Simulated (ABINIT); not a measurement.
**A self-consistent single point of TiIn (P4/mmm, 2 atoms in the cell) with ABINIT**

Computed with PBEsol, norm-conserving pseudopotentials (PseudoDojo nc-sr-04 PBEsol standard) (plane waves; ABINIT 10.0.3).

This input was run:

```
# TiIn, PseudoDojo nc-sr-04 PBEsol standard
pp_dirpath "./"
pseudos "Ti.upf, In.upf"
acell 3*1.0
rprim
         5.6002241573    0.0000000000    0.0000000000
         0.0000000000    5.6002241573    0.0000000000
         0.0000000000    0.0000000000    8.0111235190
natom 2
ntypat 2
znucl 22 49
typat 1 2
xred
         0.5000000000    0.5000000000    0.5000000000
         0.0000000000    0.0000000000    0.0000000000
ecut 42
occopt 3
tsmear 0.00367493
nband 18
kptopt 1
ngkpt 15 15 10
nshiftk 1
shiftk 0 0 0
nstep 50
tolvrs 1.0e-12
prtwf 0
prtden 0
```

The program printed (abridged):

```
 Symmetries : space group P4/m m m (#123); Bravais tP (primitive tetrag.)

 -outvars: echo values of preprocessed input variables --------
            acell      1.0000000000E+00  1.0000000000E+00  1.0000000000E+00 Bohr
             ecut      4.20000000E+01 Hartree
              ixc     -116133
         kptrlatt       15    0    0      0   15    0      0    0   10
          kptrlen      8.01112352E+01
            natom           2
            nband          18
            ngfft          36      36      48
             nkpt         216
            nstep          50
             nsym          16
           ntypat           2
           occopt           3
            rprim      5.6002241573E+00  0.0000000000E+00  0.0000000000E+00
                       0.0000000000E+00  5.6002241573E+00  0.0000000000E+00
                       0.0000000000E+00  0.0000000000E+00  8.0111235190E+00
          spgroup         123
           tolvrs      1.00000000E-12
           tsmear      3.67493000E-03 Hartree
            typat      1  2
             xred      5.0000000000E-01  5.0000000000E-01  5.0000000000E-01
                       0.0000000000E+00  0.0000000000E+00  0.0000000000E+00
            znucl       22.00000   49.00000

== DATASET  1 ==================================================================

 Real(R)+Recip(G) space primitive vectors, cartesian coordinates (Bohr,Bohr^-1):
 R(1)=  5.6002242  0.0000000  0.0000000  G(1)=  0.1785643  0.0000000  0.0000000
 R(2)=  0.0000000  5.6002242  0.0000000  G(2)=  0.0000000  0.1785643  0.0000000
 R(3)=  0.0000000  0.0000000  8.0111235  G(3)=  0.0000000  0.0000000  0.1248264
 Unit cell volume ucvol=  2.5124895E+02 bohr^3
 Angles (23,13,12)=  9.00000000E+01  9.00000000E+01  9.00000000E+01 degrees

 getcut: wavevector=  0.0000  0.0000  0.0000  ngfft=  36  36  48
         ecut(hartree)=     42.000   => boxcut(ratio)=   2.05380

12 -116133 2 -1 1586                          pspcod,pspxc,lmax,lloc,mmax
     nproj     2     2     2

12 -116133 2 -1 1940                          pspcod,pspxc,lmax,lloc,mmax
     nproj     2     2     2

   9.98726176E+02                                ecore*ucvol(ha*bohr**3)

_setup2: Arith. and geom. avg. npw (full set) are    3266.283    3266.275

--- !BeginCycle
solver: {iscf: 7, nstep: 50, nline: 4, wfoptalg: 0, }
tolerances: {tolvrs: 1.00E-12, }
...

     iter   Etot(hartree)      deltaE(h)  residm     vres2
 ETOT  1  -125.14048562997    -1.251E+02 5.116E-01 1.360E+02
 ETOT  2  -125.53052328910    -3.900E-01 1.544E-01 5.095E+02
 ETOT  3  -125.61396379079    -8.344E-02 3.303E-02 6.244E+00
 ETOT  4  -125.61522910865    -1.265E-03 2.033E-02 2.336E+00
 ETOT  5  -125.61558006520    -3.510E-04 2.073E-02 2.772E-02
 ETOT  6  -125.61558636523    -6.300E-06 1.127E-02 9.307E-05
 ETOT  7  -125.61558645476    -8.953E-08 8.775E-03 8.100E-05
 ETOT  8  -125.61558647096    -1.620E-08 5.683E-03 5.571E-06
 ETOT  9  -125.61558647222    -1.259E-09 2.781E-03 4.309E-07
 ETOT 10  -125.61558647233    -1.057E-10 2.631E-03 1.045E-08
 ETOT 11  -125.61558647234    -6.310E-12 1.469E-03 1.025E-09
 ETOT 12  -125.61558647234     2.700E-13 9.221E-04 1.365E-13

 At SCF step   12       vres2   =  1.36E-13 < tolvrs=  1.00E-12 =>converged.

 Cartesian components of stress tensor (hartree/bohr^3)
  sigma(1 1)=  2.45423900E-05  sigma(3 2)=  0.00000000E+00
  sigma(2 2)=  2.45423900E-05  sigma(3 1)=  0.00000000E+00
  sigma(3 3)=  3.50376999E-05  sigma(2 1)=  0.00000000E+00

 ----iterations are completed or convergence reached----

 reduced coordinates (array xred) for    2 atoms
       0.500000000000      0.500000000000      0.500000000000
       0.000000000000      0.000000000000      0.000000000000
 cartesian forces (eV/Angstrom) at end:
    1     -0.00000000000000    -0.00000000000000    -0.00000000000000
    2     -0.00000000000000    -0.00000000000000    -0.00000000000000
 frms,max,avg= 0.0000000E+00 0.0000000E+00   0.000E+00  0.000E+00  0.000E+00 e/A
 length scales=  1.000000000000  1.000000000000  1.000000000000 bohr
              =  0.529177208590  0.529177208590  0.529177208590 angstroms
 Fermi (or HOMO) energy (hartree) =   0.35561   Average Vxc (hartree)=  -0.44026
 Eigenvalues (hartree) for nkpt= 216  k points:
 kpt#   1, nband= 18, wtk=  0.00044, kpt=  0.0000  0.0000  0.0000 (reduced coord)
  -1.72801   -0.86520   -0.85131   -0.85131   -0.19554   -0.18295   -0.16800   -0.16800
  -0.16346    0.00013    0.30320    0.32777    0.33018    0.42186    0.42186    0.45350
   0.56083    0.63271
      occupation numbers for kpt#   1
   2.00000    2.00000    2.00000    2.00000    2.00000    2.00000    2.00000    2.00000
   2.00000    2.00000    2.00000    1.99897    1.99802    0.00000    0.00000    0.00000
   0.00000    0.00000
 prteigrs : prtvol=0 or 1, do not print more k-points.

--- !EnergyTerms
comment             : Components of total free energy in Hartree
kinetic             :  6.52714482464214E+01
hartree             :  2.35673809477795E+01
xc                  : -2.85276890898489E+01
Ewald energy        : -9.01790287455234E+01
psp_core            :  3.97504622575453E+00
local_psp           : -8.54895748529011E+01
non_local_psp       : -1.42311726569623E+01
internal            : -1.25613589925280E+02
'-kT*entropy'       : -1.99654705567686E-03
total_energy        : -1.25615586472336E+02
total_energy_eV     : -3.41817394229776E+03
band_energy         : -8.61951006596679E+00
...

-Cartesian components of stress tensor (GPa)         [Pressure= -8.2499E-01 GPa]
- sigma(1 1)=  7.22061921E-01  sigma(3 2)=  0.00000000E+00
- sigma(2 2)=  7.22061921E-01  sigma(3 1)=  0.00000000E+00
- sigma(3 3)=  1.03084455E+00  sigma(2 1)=  0.00000000E+00

 Calculation completed.
```

The run converged in 12 iterations.

The starting cell comes from a database of computed structures (which also holds hypothetical and non-ambient phases and stackings), without a prior relaxation at this level. Its lattice was rescaled by a random factor within 2.5 % of one. Spin polarisation is off.

Cost on one core of a shared machine: roughly 9 min.
